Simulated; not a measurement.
```
CELL_PARAMETERS angstrom
      3.97348     0.00000     0.00000
     -1.98674     3.44113     0.00000
      0.00000     0.00000    38.42000
ATOMIC_POSITIONS crystal
  Te 0.66667 0.33333 0.24863
  Pt 0.00000 0.00000 0.28549
  Te 0.33333 0.66667 0.32168
  Te 0.66667 0.33333 0.39150
  Pt 0.33333 0.66667 0.42828
  Te 0.00000 0.00000 0.46475
  Te 0.66667 0.33333 0.53489
  Pt 0.00000 0.00000 0.57172
  Te 0.33333 0.66667 0.60815
  Te 0.66667 0.33333 0.67826
  Pt 0.33333 0.66667 0.71486
  Te 0.00000 0.00000 0.75178
```

All values below come from PBE+D3(BJ) (plane waves to 420 eV, PAW). Scalar-relativistic, without spin–orbit coupling; with elements this heavy it can move edges by tenths of an eV. Its k-point mesh 12×12×1, Fermi–Dirac width 0.05 eV. A dipole correction is on.

**Question.** Name the layers and their stacking, and give its main results.

**Answer.** 4 layers of PtTe2, started at antiparallel, shifted by (1/3,2/3) (PtTe2 octahedral (1T); facing atoms over hollows or bridges).
| Property | Value |
|---|---|
| step of the vacuum level across the stack (top less bottom) | -0.03 eV |
| work functions of the lower and upper faces | 4.30 and 4.27 eV |
